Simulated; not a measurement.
Mg$_{2}$Ge under load (space group I4/mmm), r2SCAN with spin-orbit coupling, rigid bands run with an electronic-structure code. Condition of this run: uniaxial stress zz = -1 GPa (compression positive) (the target of the relaxation). Band gap 0.35 eV, N_c = 8.52e18 cm⁻³ and N_v = 1.23e19 cm⁻³ at 300 K, conductivity masses along x (a = (0.00, 3.18, 3.21) Å; b = (3.18, 0.00, 3.21) Å; c = (3.18, 3.18, 0.00) Å) of 0.295 mₑ (electrons) and 0.429 mₑ (holes). Take k_BT = 0.02585 eV.

**Question.** What built-in voltage has an abrupt junction with N_A = 1e17 and N_D = 1e18 cm⁻³, all dopants ionised?

**Answer.** V_bi = E_g/e − (k_BT/e) ln(N_c N_v/(N_A N_D)) = 0.35 − 0.02585 × 6.95 = 0.17 V, for the computed gap.

**Question.** Find the intrinsic carrier density and the intrinsic Fermi level.

**Answer.** n_i = √(N_c N_v) exp(−E_g/2k_BT) = 1.02e19 × exp(−6.77) = 1.2e16 cm⁻³. The level lies (k_BT/2) ln(N_v/N_c) = 5 meV from mid-gap (positive towards the conduction band). Each 0.1 eV added to the gap lowers n_i by a factor of 6.9.

**Question.** What thermal injection velocity √(2k_BT/πm) limits a ballistic channel along the direction named?

**Answer.** 9.91e6 cm/s for electrons and 8.21e6 cm/s for holes, a ratio of √(m_h/m_e) = 1.21, for dilute carriers.

Rigid bands with the computed gap; masses take one relaxation time for all states.
